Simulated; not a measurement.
The reference is KTaO3 in the cubic perovskite structure (space group Pm-3m, No. 221; a = 3.989 Å).

All numbers come from Kohn–Sham DFT with the r2SCAN functional, run with PAW and 500 eV plane waves, scalar-relativistic without spin-orbit coupling, earlier PAW set.

For the base:

* **Width of the top valence band**: 1.10 eV
* **Band gap**: 2.64 eV
* **Pressure**: 0.1 kbar

It is then changed as follows: every lattice vector is stretched by 5.40 %, with the atoms held by symmetry on their ideal cubic perovskite sites.

### Question
Estimate the effect on the width of the top valence band, energy relative to the base, band gap and pressure.

### Answer
The width of the top valence band decreases by 0.13 eV to 0.97 eV; the energy increases by 182 meV/atom; the band gap falls by 0.44 eV, from 2.64 eV to 2.20 eV; the pressure decreases by 232.8 kbar to -232.7 kbar.

Spin-orbit coupling, missing from the scalar runs, can matter with Ta. The stretched cell stays cubic by symmetry, so the polar off-centring of Ta that such expansion favours is left out; it would lower the energy and change the gap.
